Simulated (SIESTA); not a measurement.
Several settings converged on FePt (P4/mmm, 2 atoms in the cell)

```xyz
2
Lattice="2.7336 0.0000 0.0000 0.0000 2.7336 0.0000 0.0000 0.0000 3.7285" Properties=species:S:1:pos:R:3 pbc="T T T"
Fe     0.0000     0.0000     0.0000
Pt     1.3668     1.3668     1.8643
```
Moments meant for the start (each program seeds them in its own way; μB, in the order of the atoms Fe Pt): 3.0 0.0.

Base method: GGA PBE, numerical atomic orbitals TZP, PseudoDojo PBE standard norm-conserving potentials (rewritten from UPF to PSML) run with SIESTA.

Base settings: XC.functional = GGA; XC.authors = PBE; potentials = PseudoDojo PBE standard; PAO.BasisSize = TZP; PAO.EnergyShift = 0.01 Ry; MeshCutoff = 400 Ry; kgrid.MonkhorstPack = 6 6 4; OccupationFunction = MP; OccupationMPOrder = 0; ElectronicTemperature = 100 meV.

Core times come from one kind of shared machine, to one figure; runs under 30 s give none.

**The force threshold of a relaxation**

On FePt (P4mm, 2 atoms in the cell): one atom moved by 0.15 angstrom.

In this ladder: MD.TypeOfRun = Broyden; MD.Steps = 40.

The mesh stays at the base's, so the ladder's end is converged at best in this setting alone.

Only quantities that move along the ladder and can be compared are tabulated.

| MD.MaxForceTol | largest force left (eV/Å) | relaxation steps | core time / last (rough) |
|---|---|---|---|
| 0.2 eV/Ang | 0.0173 | 3 | 0.8 |
| 0.1 eV/Ang | 0.0173 | 3 | 0.8 |
| 0.05 eV/Ang | 0.0173 | 3 | 0.8 |
| 0.03 eV/Ang | 0.0173 | 3 | 0.8 |
| 0.02 eV/Ang | 0.0173 | 3 | 0.8 |
| 0.01 eV/Ang | 0.0014 | 4 | 0.9 |
| 0.005 eV/Ang | 0.0014 | 4 | 0.9 |
| 0.002 eV/Ang | 0.0014 | 4 | 0.9 |
| 0.001 eV/Ang | 0.0004 | 5 | 1 |

Coarsest MD.MaxForceTol that holds the largest force left within 0.005 eV/Å of the last step, with all finer ones: 0.01 eV/Ang; the step before is off by 0.017 eV/Å.

**The size of a vacancy's supercell**

On FePt (P4/mmm, 4 atoms in the cell), and larger cells.

Steps: 2 x 1 x 1 supercell, one Pt atom taken out, nothing relaxed; 2 x 2 x 1 supercell, one Pt atom taken out, nothing relaxed; and so on, with the mesh thinned in proportion.

Only quantities that move along the ladder and can be compared are tabulated.

| atoms | energy of the cell with the vacancy less the whole one (holds the removed atom on the program's zero: only its change counts) (eV) | core time / last (rough) |
|---|---|---|
| 4 | 3555.460 | 0.3 |
| 8 | 3555.371 | 0.5 |
| 16 | 3555.183 | 1 |

Smallest size that holds the energy of the cell with the vacancy less the whole one (holds the removed atom on the program's zero: only its change counts) within 0.1 eV: not settled: the last two steps still differ by 0.19 eV, over half the tolerance, so the ladder does not show it.

On the base run: the starting cell has typed, rounded lattice constants, without a prior relaxation at this level. Its lattice was rescaled by up to half a per cent. With one magnetic atom in the cell only a parallel order is possible. Values carry the incompleteness of an atom-centred basis. Without a gap this mesh is coarse (it stands for a supercell whose shortest vector is 15 Å).
